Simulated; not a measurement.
## Short convergence ladders for BaSnO3 (Pm-3m, 5 atoms in the cell)

```
CELL_PARAMETERS angstrom
      4.10764     0.00000     0.00000
      0.00000     4.10764     0.00000
      0.00000     0.00000     4.10764
ATOMIC_POSITIONS crystal
  Ba 0.00000 0.00000 0.00000
  Sn 0.50000 0.50000 0.50000
  O  0.50000 0.00000 0.50000
  O  0.00000 0.50000 0.50000
  O  0.50000 0.50000 0.00000
```

Base method: PBEsol, default PAW files made with PBE (plane waves).

Base settings: basis.ecutwfc = 420 eV; kpoints.mp_grid.grid = 6 6 6; hamiltonian.xc = pbesol; hamiltonian.pseudopotentials = {kind: paw} (the program's default PAW files); scf.occupations.method = fermi_dirac; scf.occupations.width = 0.02 eV.

Core times come from one kind of shared machine, to one figure; runs under 30 s give none.

**Zone-centre phonons against the cutoff**

In this ladder: scf.occupations.method = fixed; scf.occupations.width = default; phonons.method = dfpt; phonons.dielectric = true; phonons.rigid_motions = translations.

The mesh stays at the base's, so the ladder's end is converged at best in this setting alone.

Frequencies are those of the unrelaxed cell, without the LO-TO term of polar crystals.

Only quantities that move along the ladder and can be compared are tabulated.

ε∞ and Born charges come from denser meshes that the program picks itself.

```csv
basis.ecutwfc,highest zone-centre frequency (cm⁻¹),lowest optical frequency (cm⁻¹),largest Born charge (mean of the diagonal) (e),mean ε∞,core time / last (rough)
210 eV,833.6,100.1,4.381,4.960,0.4
250 eV,676.8,145.2,4.473,4.909,0.4
295 eV,632.5,112.1,4.436,4.888,0.4
355 eV,633.6,123.8,4.431,4.885,0.5
420 eV,626.6,125.0,4.430,4.883,0.7
630 eV,626.1,125.2,4.430,4.883,1
```

Coarsest basis.ecutwfc that holds the highest zone-centre frequency within 2 cm⁻¹ of the last step, with all finer ones: 420 eV; the step before is off by 7.5 cm⁻¹.

Coarsest basis.ecutwfc that holds the mean ε∞ within 0.05 of the last step, with all finer ones: 250 eV, at about 0.4 of the last step's time; the step before is off by 0.077.

Coarsest basis.ecutwfc that holds the largest Born charge (mean of the diagonal) within 0.01 e of the last step, with all finer ones: 295 eV, at about 0.4 of the last step's time; the step before is off by 0.043 e.

**The force threshold of a relaxation**

On BaSnO₃ (P4mm, 5 atoms in the cell): one atom moved by 0.15 angstrom.

In this ladder: relax = atoms.

The mesh stays at the base's, so the ladder's end is converged at best in this setting alone.

Only quantities that move along the ladder and can be compared are tabulated.

| relax.f_tol | free energy less the last step's (meV/atom) | largest force left (eV/Å) | relaxation steps |
|---|---|---|---|
| 0.2 eV/Å | 0.17 | 0.0457 | 3 |
| 0.1 eV/Å | 0.17 | 0.0459 | 4 |
| 0.05 eV/Å | 0.17 | 0.0459 | 4 |
| 0.03 eV/Å | 0.00 | 0.0015 | 4 |
| 0.02 eV/Å | 0.00 | 0.0016 | 4 |
| 0.005 eV/Å | 0.00 | 0.0013 | 5 |
| 0.001 eV/Å | 0.00 | 0.0003 | 6 |

Coarsest relax.f_tol that holds the largest force left within 0.02 eV/Å of the last step, with all finer ones: 0.03 eV/Å; the step before is off by 0.046 eV/Å.

Coarsest relax.f_tol that holds the free energy within 0.05 meV/atom of the last step, with all finer ones: 0.03 eV/Å; the step before is off by 0.17 meV/atom.

On the base run: the starting cell has typed, rounded lattice constants, without a prior relaxation at this level. Its lattice was rescaled by up to half a per cent.

Keys are those of the program.
